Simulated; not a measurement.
Start from HgTe in the zinc blende structure (space group F-43m, No. 216; a = 6.510 Å). Axes: x, y, z lie along the cube axes.

Level of theory: PBEsol, PAW, cutoff 420 eV, no SOC.

Strains are applied to the cell and any free atomic positions relax.

One change was made to it. Results:

| quantity | base | after |
|---|---|---|
| valley order (the lowest conduction-band minima on the path, energy above the VBM, named in the base's zone) | – | Γ 0.01 eV; L along [1-1-1] 0.41 eV; L along [111] 0.73 eV |
| largest internal atomic displacement | – | 0.028 Å |
| energy relative to the base (free energy F) | 0 meV/atom | +3.6 meV/atom |
| shortest interatomic distance | 2.819 Å | 2.815 Å |

Task: Which of these changes matches the shifts?
A) tensor shear ε_xy = +1.43 %
B) tensor shear ε_xy = +2.00 %
C) tensor shear ε_xy = +0.86 %

Result: B, tensor shear ε_xy = +2.00 %. For comparison, the valley order in the other runs: tensor shear ε_xy = +0.86 % gives Γ 0.01 eV; L along [1-11] 0.55 eV; L along [11-1] 0.69 eV; tensor shear ε_xy = +1.43 % gives Γ 0.01 eV; L along [1-1-1] 0.48 eV; L along [111] 0.71 eV.

Spin-orbit coupling, missing from the scalar runs, can matter with Hg and Te. At this level unstrained HgTe has no gap: its filled and empty bands touch at Γ. The 0.01 eV at Γ, the same at all three strains, should not be read as a gap opened by the shear; the L valleys carry the trend. No phonon test of stability was made. All final runs are without spin polarisation.
